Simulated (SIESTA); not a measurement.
A user runs SIESTA on S2KNi2 (P1, 5 atoms in the cell) and asks whether the run is sound. The aim is a self-consistent single point with DFT, LDA PW92, numerical atomic orbitals DZP, PseudoDojo LDA standard norm-conserving potentials (rewritten from UPF to PSML).

Cell that was meant: a = 6.9521 Å, b = 6.9521 Å, c = 6.9521 Å, α = 148.36°, β = 148.36°, γ = 45.36°.

Part of the input:

```

XC.functional                LDA
XC.authors                   PW92
PAO.BasisSize                SZ
PAO.EnergyShift              0.01 Ry
MeshCutoff                   350 Ry
%block kgrid.MonkhorstPack
```

The program printed (abridged):

```
reinit: Reading from file input.fdf

reinit: System Name: K(NiS)2
reinit: System Label: K(NiS)2

NOTE on units for spin output:
   [... lines left out ...]
        1.895500    1.895500   -6.414500

outcell: Cell vector modules (Ang)   :    6.952097    6.952097    6.952097
outcell: Cell angles (23,13,12) (deg):    148.3558    148.3558     45.3604
outcell: Cell volume (Ang**3)        :     92.1871
new_DM -- step:     1
Initializing Density Matrix...

Attempting to read DM from file... Failed...
DM filled with atomic data (user-defined):

InitMesh: MESH = 64 x 64 x 50 = 204800
InitMesh: Mesh cutoff (required, used) =   350.000   350.513 Ry

stepf: Fermi-Dirac step function
        iscf     Eharris(eV)        E_KS(eV)     FreeEng(eV)     dDmax    Ef(eV) dHmax(eV)
   scf:    1   -10503.985472   -10521.126582   -10521.288229  0.892019 -0.926803  3.763807
     spin moment: {S} , |S| = {        0.0        0.0    3.05113 }     3.05113
   scf:    2   -10522.704112   -10521.955348   -10522.108094  0.054433 -1.216537  2.947011
     spin moment: {S} , |S| = {        0.0        0.0    3.04781 }     3.04781
   scf:    3   -10523.380374   -10522.865499   -10523.003321  0.065251 -1.620624  2.610463
   [... lines left out ...]
     spin moment: {S} , |S| = {        0.0        0.0    2.99966 }     2.99966
   scf:   13   -10523.171928   -10523.171952   -10523.305937  0.000211 -0.795940  0.003370
     spin moment: {S} , |S| = {        0.0        0.0    2.99976 }     2.99976
   scf:   14   -10523.171951   -10523.171952   -10523.305937  0.000057 -0.795561  0.000363
     spin moment: {S} , |S| = {        0.0        0.0    2.99979 }     2.99979
   scf:   15   -10523.171952   -10523.171952   -10523.305937  0.000006 -0.795606  0.000067
     spin moment: {S} , |S| = {        0.0        0.0    2.99978 }     2.99978
SCF Convergence by DM+H criterion
max |DM_out - DM_in|         :     0.0000064270
max |H_out - H_in|      (eV) :     0.0000665603
SCF cycle converged after 15 iterations

Using DM_out to compute the final energy and forces

siesta: E_KS(eV) =           -10523.1720

siesta: E_KS - E_eggbox =    -10523.1720

siesta: Atomic forces (eV/Ang):
     1    0.157908   -0.062949   -0.051828
     2   -0.001897    0.017968    0.453818
     3   -0.014138    0.070062    0.041722
     4   -0.048130   -0.005613   -0.211023
     5   -0.092039   -0.018479   -0.232637
   Tot    0.001704    0.000989    0.000053
   Max    0.453818
   Res    0.153736    sqrt( Sum f_i^2 / 3N )
   Max    0.453818    constrained

   [... lines left out ...]
siesta: FreeEng =    -10523.305937
siesta: Cell volume =         92.187148 Ang**3
siesta:          19.25235215          8.51483844  kBar
   [... lines left out ...]

mulliken: Qtot =       27.000

Mulliken Atomic Populations:
Atom #   charge [q] valence [e]      Sz [e]  Species
     1    -0.921150    6.921150    0.212506  S
     2    -0.915502    6.915502    0.219193  S
     3     0.386481    8.613519   -0.003474  K
     4     0.725261   17.274739    1.286889  Ni
     5     0.724911   17.275089    1.284670  Ni
 Total    -0.000000                2.999784
```

Question: Can these results be used? Check the input.

Answer: The run is not sound. The fault is a minimal basis. One orbital a valence shell has little freedom to describe bonding. To fix it, use a double-zeta basis with polarisation or better. The run converged in 15 iterations without an error; against the sound input the pressure goes from -12.87 to 1.93 GPa, the largest force goes from 2.163 to 0.454 eV/Å and the size of the net moment goes from 0.38 to 0.60 μB/atom.

An input that runs soundly differs in these lines (not the only fix; some lines may just follow from the change or write a value another way):
```diff
-PAO.BasisSize                SZ
+PAO.BasisSize                DZP
```

With that input, the run converged in 22 iterations: free energy E − TS -10539.4044 eV; Fermi level (on the code's own zero) -4.20 eV; pressure -12.87 GPa; largest force (vector length) 2.163 eV/Å; size of the cell's spin moment 1.91 μB (DFT, LDA PW92, numerical atomic orbitals DZP, PseudoDojo LDA standard norm-conserving potentials (rewritten from UPF to PSML)).

On the sound input: the starting cell comes from a database of published, mostly measured structures (it also holds non-ambient and calculated ones), without a prior relaxation at this level. Its atoms were displaced at random from the sites of space group no. 139. The magnetic order is the one reached from the typed start; others were not searched systematically. Values carry the incompleteness of an atom-centred basis. With a pressure of about -13 GPa the cell is away from its equilibrium volume at this level. Forces in this geometry exceed 1 eV/Å. Without a gap this mesh is coarse (it stands for a supercell whose shortest vector is 18 Å).
